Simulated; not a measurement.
A periodic model of molten Li29P10O35N3: The frame is taken from the liquid, at a set temperature of 2000 K (mean kinetic temperature of the stretch 2144 K), run with the CHGNet potential and a short-range wall. O and N atoms were pushed apart under 1.9 Å during the dynamics, to hinder bonds among them. The volume is set by the preparation, not predicted. It is a model cell: composition and starting density were chosen by hand, and all elements were melted together. The stretch lasted under a few ps.

```
Li29N3O35P10
1.0
    9.40582     0.00000     0.00000
    0.00000     9.40582     0.00000
    0.00000     0.00000     9.40582
Li P O N
29 10 35 3
Direct
  0.60297   0.34569   0.90460
  0.39066   0.61095   0.87922
  0.88219   0.26389   0.89383
  0.19225   0.64186   0.10975
  0.82444   0.47228   0.76497
  0.44406   0.59996   0.31250
  0.21635   0.32135   0.87333
  0.42437   0.31090   0.49559
  0.00289   0.10018   0.30806
  0.78283   0.15915   0.46028
  0.64147   0.96481   0.28118
  0.46984   0.17083   0.67629
  0.34282   0.99650   0.31896
  0.03596   0.68902   0.33425
  0.77452   0.08713   0.72289
  0.43679   0.39015   0.12010
  0.24260   0.18068   0.12395
  0.76621   0.10808   0.06926
  0.20174   0.73584   0.67328
  0.70147   0.24758   0.21539
  0.24788   0.84751   0.95199
  0.93873   0.74310   0.66671
  0.81128   0.38236   0.61374
  0.72176   0.69261   0.36892
  0.73716   0.88946   0.95223
  0.92914   0.72404   0.02497
  0.99208   0.38236   0.11761
  0.52367   0.76237   0.09054
  0.98107   0.96208   0.76765
  0.21969   0.39048   0.29626
  0.06994   0.48396   0.73372
  0.55886   0.50045   0.62254
  0.12977   0.20884   0.54296
  0.77108   0.51929   0.10596
  0.49463   0.91569   0.80963
  0.49498   0.07464   0.06308
  0.05991   0.91411   0.50737
  0.55829   0.95741   0.49553
  0.03373   0.04110   0.01894
  0.95632   0.59504   0.72489
  0.11537   0.90668   0.65309
  0.99303   0.08404   0.55750
  0.55689   0.83940   0.39480
  0.48594   0.47009   0.77898
  0.93710   0.81842   0.48114
  0.03506   0.37711   0.85736
  0.38738   0.61928   0.12952
  0.18896   0.38447   0.12501
  0.52246   0.22986   0.07777
  0.44454   0.96733   0.64385
  0.90312   0.07195   0.91094
  0.78530   0.35651   0.08169
  0.06618   0.87856   0.03736
  0.91924   0.60625   0.17901
  0.38307   0.32202   0.28679
  0.39621   0.78217   0.86963
  0.00701   0.36371   0.59768
  0.47354   0.07707   0.42854
  0.67377   0.01700   0.57887
  0.26778   0.22794   0.61940
  0.61729   0.95330   0.10086
  0.43550   0.56795   0.53688
  0.77107   0.60261   0.96492
  0.69120   0.59089   0.60961
  0.16336   0.92314   0.37171
  0.58855   0.35159   0.54097
  0.78382   0.06593   0.29446
  0.71455   0.29823   0.77456
  0.64269   0.82879   0.81321
  0.17113   0.52625   0.37504
  0.65639   0.54525   0.22002
  0.17037   0.08994   0.94001
  0.20831   0.55849   0.72946
  0.38238   0.99100   0.13926
  0.99964   0.15696   0.12323
  0.46657   0.06975   0.88465
  0.14675   0.26453   0.39851
```

Method: PBE, scalar-relativistic without spin-orbit coupling (plane waves to 420 eV, PAW). Sampling: the zone centre alone; Fermi-Dirac width 0.1 eV; no spin polarisation.

Question: What static pressure (without the ions' kinetic part) does the frame have on this sampling and cutoff?

Answer: 5.34 GPa

Question: What forces act on the atoms?

Answer: 
| atom | Fx | Fy | Fz |
|---|---|---|---|
| Li1 | -0.55 | 0.28 | -0.29 |
| Li2 | 0.52 | -2.23 | 0.21 |
| Li3 | -0.52 | 0.15 | 0.12 |
| Li4 | 0.81 | -0.91 | 0.76 |
| Li5 | -2.38 | 1.14 | 2.74 |
| Li6 | -0.05 | -0.30 | 0.66 |
| Li7 | 0.67 | -1.33 | 0.48 |
| Li8 | -1.42 | -0.12 | -1.80 |
| Li9 | -0.75 | 0.14 | -0.57 |
| Li10 | -0.72 | -0.68 | 0.04 |
| Li11 | 0.24 | 0.17 | -0.84 |
| Li12 | 0.42 | 0.24 | 0.50 |
| Li13 | -0.54 | -0.15 | 0.53 |
| Li14 | -0.03 | -0.68 | -0.13 |
| Li15 | -0.94 | 1.25 | 0.78 |
| Li16 | -0.39 | 1.93 | 0.35 |
| Li17 | -0.84 | -0.35 | -0.17 |
| Li18 | 1.41 | -0.35 | 0.66 |
| Li19 | 1.97 | -0.15 | -0.16 |
| Li20 | -0.48 | 0.13 | 1.45 |
| Li21 | -0.39 | 1.78 | 0.96 |
| Li22 | -1.99 | 2.49 | -1.70 |
| Li23 | -1.72 | -1.01 | -1.79 |
| Li24 | -0.37 | -0.49 | 0.52 |
| Li25 | 0.30 | 0.21 | 0.62 |
| Li26 | 0.09 | -0.21 | 0.17 |
| Li27 | 0.32 | -0.99 | -0.09 |
| Li28 | -0.81 | -0.55 | -0.13 |
| Li29 | 0.56 | 1.28 | 0.93 |
| P30 | 2.55 | -1.32 | -0.43 |
| P31 | -1.90 | -4.04 | -0.71 |
| P32 | -3.69 | -1.50 | -0.17 |
| P33 | -1.96 | 3.12 | 2.28 |
| P34 | 1.15 | 2.84 | 1.74 |
| P35 | 0.02 | -2.85 | -0.68 |
| P36 | 0.25 | -5.04 | -3.97 |
| P37 | 1.59 | 3.05 | -5.47 |
| P38 | -4.74 | 3.69 | 3.31 |
| P39 | 2.12 | 2.52 | -1.01 |
| O40 | -0.20 | -1.15 | 0.85 |
| O41 | 2.39 | -3.19 | 3.35 |
| O42 | 0.95 | 1.28 | -1.41 |
| O43 | 0.98 | -4.05 | -0.98 |
| O44 | 1.44 | 0.02 | -0.84 |
| O45 | -1.18 | -1.51 | -0.31 |
| O46 | 1.10 | 1.94 | -0.43 |
| O47 | -0.74 | 0.37 | -1.18 |
| O48 | -0.31 | 0.62 | 2.06 |
| O49 | 1.66 | 1.02 | 1.02 |
| O50 | -0.09 | -3.23 | 1.64 |
| O51 | -2.22 | -3.31 | -2.68 |
| O52 | 0.68 | 0.91 | -0.26 |
| O53 | -1.45 | -2.50 | -0.28 |
| O54 | -0.79 | -1.81 | -0.28 |
| O55 | -3.15 | 2.13 | 1.62 |
| O56 | 0.59 | 4.23 | -1.79 |
| O57 | 2.15 | 0.37 | 1.64 |
| O58 | 0.00 | 0.99 | -1.19 |
| O59 | 5.20 | 0.66 | 1.19 |
| O60 | 0.06 | -0.99 | 2.72 |
| O61 | 0.81 | 1.79 | -2.47 |
| O62 | 0.14 | 0.24 | -0.67 |
| O63 | -0.48 | -0.07 | -0.01 |
| O64 | 2.35 | 0.02 | 0.45 |
| O65 | -2.61 | -0.21 | 3.32 |
| O66 | 1.68 | 0.67 | 0.89 |
| O67 | 0.81 | 2.16 | 0.36 |
| O68 | 3.52 | -1.18 | -0.36 |
| O69 | -1.78 | 2.56 | -0.92 |
| O70 | 0.39 | 0.06 | -1.68 |
| O71 | 0.42 | 0.33 | -0.26 |
| O72 | 1.10 | -0.29 | -1.61 |
| O73 | 1.36 | -0.88 | 0.63 |
| O74 | -2.65 | 1.26 | 0.60 |
| N75 | -0.12 | 1.29 | 3.29 |
| N76 | 1.21 | -1.45 | 0.54 |
| N77 | -1.06 | -0.24 | -6.22 |
(forces in eV/Å)
